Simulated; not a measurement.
BaSi2 (P4₃32, No. 212, 12 atoms in the cell; start mp-7275; a measured phase of this formula has another space group), treated with LDA (PAW).

Numerical settings: plane-wave cutoff 520 eV, 6×6×6 k mesh, Fermi–Dirac smearing 0.01 eV, scalar-relativistic PAW data made under PBE.

Cell (relaxed at this level):

```yaml
crystal:
  lattice:
    - [6.61073, 0.00000, 0.00000]
    - [0.00000, 6.61073, 0.00000]
    - [0.00000, 0.00000, 6.61073]
  atoms:
    - { symbol: Ba, position: [0.62500, 0.37500, 0.87500] }
    - { symbol: Ba, position: [0.37500, 0.87500, 0.62500] }
    - { symbol: Ba, position: [0.87500, 0.62500, 0.37500] }
    - { symbol: Ba, position: [0.12500, 0.12500, 0.12500] }
    - { symbol: Si, position: [0.83074, 0.83074, 0.83074] }
    - { symbol: Si, position: [0.91926, 0.08074, 0.58074] }
    - { symbol: Si, position: [0.66926, 0.16926, 0.33074] }
    - { symbol: Si, position: [0.58074, 0.91926, 0.08074] }
    - { symbol: Si, position: [0.33074, 0.66926, 0.16926] }
    - { symbol: Si, position: [0.41926, 0.41926, 0.41926] }
    - { symbol: Si, position: [0.16926, 0.33074, 0.66926] }
    - { symbol: Si, position: [0.08074, 0.58074, 0.91926] }
```

Question: Estimate the band gap and Γ–Γ gap that the calculation returns.

Answer: 
* **band gap**: 0.10 eV (on the SCF k mesh; an upper bound, since the bands can come closer or even cross between its points, which would make this a semimetal)
* **Γ–Γ gap**: 1.08 eV

Note: the relaxation could not lower the start's symmetry, so the cell can be a saddle point above a distorted one.

Spin–orbit coupling is not included; it can close the smallest gap of 0.10 eV.

Computed values are for the static lattice.

The result took around 4 core-minutes (rough).

A start named mp-… is a Materials Project structure, which need not be a measured phase.

The program is a quantum-chemistry and plane-wave code.
